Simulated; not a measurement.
ZnS (zinc blende type) under epitaxial strain on (001)

In-plane vectors held, the normal and the atoms relaxed at PBE; strains carry about 0.1 % of mesh error. Materials are held in the type named, stable or not.

Levels used, each named beside its values: PBE (plane waves to 420 eV, PAW); r2SCAN (plane waves to 500 eV, PAW); PBE with spin-orbit coupling (plane waves to 420 eV, PAW); HSE06 (plane waves to 420 eV, PAW); HSE06 with spin-orbit coupling (plane waves to 420 eV, PAW). Geometries and values that name no level are of the first. Values not marked SOC have no spin–orbit coupling; PBE gaps are too small against experiment. HSE06 ran on meshes of its own (6×6×4, 5×5×4, 5×5×3, 4×4×3); its edges and gaps are taken over the mesh and over extra points off it, mostly where PBE has its edges.

```tsv
in-plane lattice of	strain a1 (%)	strain a2 (%)	strain along the normal (%)	PBE gap (eV)	HSE06 gap (eV)	HSE06+SOC gap (eV)
BeSe	-4.88	-4.88	+5.44	2.03	3.25	–
ZnS -1 %	-1.00	-1.00	+1.14	2.03	3.24	3.21
Si	+0.52	+0.52	-0.60	1.97	3.18	–
ZnS +2 %	+2.00	+2.00	-2.34	1.85	3.05	3.04
ZnSe -3 %	+2.16	+2.16	-2.53	1.84	3.04	3.03
ZnSe -2 %	+3.21	+3.21	-3.80	1.76	2.95	2.95
BeTe	+4.05	+4.05	-4.83	1.70	2.89	–
MgS	+4.68	+4.68	-5.60	1.65	2.84	2.83
ZnSe	+5.32	+5.32	-6.40	1.61	2.79	2.79
ZnSe +1 %	+6.37	+6.37	-7.74	1.54	2.71	2.71
ZnSe +3 %	+8.48	+8.48	-10.42	1.40	2.56	2.56
ZnTe	+13.53	+13.53	-17.06	1.05	2.18	–
```
